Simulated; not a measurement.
## Computed paths: F vacancy in MgF2 (Pnnm), charge state +1

Defect: F vacancy in MgF2 (Pnnm), charge state +1. Level of theory: PBE, PAW (plane waves to 420 eV).

The host, set up as the orthorhombic CaCl2-type form, relaxed to almost the tetragonal rutile structure, MgF2's stable form (2×2×3 cell of 9.39 × 9.40 × 9.28 Å), so the barriers are close to those of rutile. Cell of 72 host sites held at the relaxed PBE lattice; the Γ point alone; Fermi-Dirac width 0.01 eV, spin-restricted; finite-size errors left in. Energies are static. The charge state is imposed; whether it is stable for some Fermi level was not computed. Forms of the defect that were not tried may lie lower.

Barriers: single points on a 2×2×2 k-point mesh shifted by half a step at the bands' geometries.

| Route | Start site over the lowest site run (eV) | Hop (Å) | Forward barrier (eV) | Backward barrier (eV) | Neighbours at the start | Neighbours at the saddle | Saddle order | Forward, on the band's own sampling (eV) |
|---|---|---|---|---|---|---|---|---|
| one F atom jumps into the vacancy from a nearby F site | 0.00 | 2.33 | 0.54 | 0.54 | 2 Mg at 1.96, Mg at 2.14 Å | 2 Mg at 1.81 Å | not checked, on a symmetry element | 0.53 |
| one F atom jumps into the vacancy from a nearby F site | 0.00 | 2.69 | 0.71 | 0.71 | F at 2.55; Mg at 1.98, 2 Mg at 2.05 Å | Mg at 1.91, Mg at 2.30 Å | not checked | 0.70 |
| one F atom jumps into the vacancy from a nearby F site | 0.00 | 2.69 | 0.71 | 0.71 | Mg at 1.98, Mg at 2.04, Mg at 2.09 Å | Mg at 1.91, Mg at 2.30 Å | not checked | 0.71 |
| one F atom jumps into the vacancy from a nearby F site | 0.00 | 3.02 | 1.17 | 1.17 | Mg at 1.99, Mg at 2.01, Mg at 2.03 Å | 2 F at 2.44; Mg at 1.89, 2 Mg at 2.30 Å | not checked, on a symmetry element | 1.17 |

Paths come from nudged elastic bands with a climbing image. Of the routes that converged and passed our checks, the lowest saddle point lies 0.54 eV above the lowest of the sites run (one F atom jumps into the vacancy from a nearby F site); other sites, such as split forms, and other routes may lie lower. A band can be held on a symmetry element, so unchecked saddle points there may be too high.
